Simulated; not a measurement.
# By hand: formation energy of NiO (distorted rock salt, R-3m) from the elements

This concerns the formation energy of NiO (distorted rock salt, R-3m) from the elements. Reaction: Ni (fcc) + 1/2 O2 (gas) → NiO (distorted rock salt). A negative value means that the right-hand side lies lower. The value is per atom of the solid.

NiO (distorted rock salt, R-3m), 4 atoms in the cell; spin state with PBE: moments up on 1 and down on 1 atoms, net moment 0.0 μB a cell. Conventional cell: a = b = 2.9709 Å, c = 7.2292 Å, α = β = 90.00°, γ = 120.00°.

Ni (fcc, Fm-3m), 1 atom in the cell; spin state with PBE: net moment 0.6 μB a cell.

The program with PAW potentials; structures come from PBE relaxations, nuclei static, no net charge. The program runs with its default PAW set. Other levels take these structures. The lattices are those relaxed with PBE, so at other levels the solids can be strained. A dispersion term (D3(BJ), or D4 for r2SCAN) was computed beside these levels and is taken off wherever the name lacks it. No Hubbard U is applied. Spin states are those reached from the starting moments, not proven ground states.

Total energies of the cells in eV, at zero smearing width. They compare only within one column; the weights balance every element.

```json
[
 {"cell": "NiO (distorted rock salt)", "atoms": "4", "weight": "+1", "r2SCAN": "-12827.20533"},
 {"cell": "Ni (fcc)", "atoms": "1", "weight": "−2", "r2SCAN": "-5845.28069"},
 {"cell": "O2 (gas)", "atoms": "2", "weight": "−1", "r2SCAN": "-1131.96020"}
]
```

r2SCAN: (-12827.20533) − 2 × (-5845.28069) − (-1131.96020) = -4.684 eV; dividing by 4 atoms gives -1.17 eV/atom.

What follows from the r2SCAN value: A formula unit of NiO has 2 atoms, so it forms with -1.1709 × 2 = -2.342 eV, or -226.0 kJ/mol at 96.485 kJ/mol per eV.
